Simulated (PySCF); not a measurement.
PySCF 2.14.0, B3LYP/def2-svp, df: trans-1,3,3,3-tetrafluoropropene (F/C=C/C(F)(F)F), 9 atoms. The geometry is a generated start, not checked to be a minimum at this level.

```
Quantity                      Result
-------------------  ---------------
task                          energy
method                         b3lyp
basis                       def2-svp
two-electron scheme  density fitting
mol.max_memory               3000 MB
mf.max_cycle                     100
mf.init_guess        minao (default)
mf.DIIS              CDIIS (default)
mf.diis_space            8 (default)
mf.conv_tol          1e-09 (default)
mf.grids.level           3 (default)
basis functions                  108
grid points                   119024
```

```xyz
9

F      2.5794    -0.0212     0.0498
C      1.3203     0.3363    -0.1562
C      0.3137    -0.4251     0.2362
C     -1.1121    -0.0432     0.0033
F     -1.7533    -0.9508    -0.7491
F     -1.7971     0.0454     1.1531
F     -1.2455     1.1351    -0.6177
H      1.2321     1.2876    -0.6654
H      0.4624    -1.3642     0.7460
```

One run each on 2 threads, 1 BLAS thread. Values of level_shift (Hartree) tried: 0 (default), 0.1, 0.3, 1.

Task: Predict the course of the Fock builds along this series.

Result: Fewest Fock builds, within one of each other: 0 (default) with 12, 0.1 with 12. The count rises to 29 at 1. All converge to one solution.

```
level_shift (Hartree)  Fock builds            end
---------------------  -----------  -------------
0 (default)                     12  same solution
0.1                             12  same solution
0.3                             14  same solution
1                               29  same solution
```
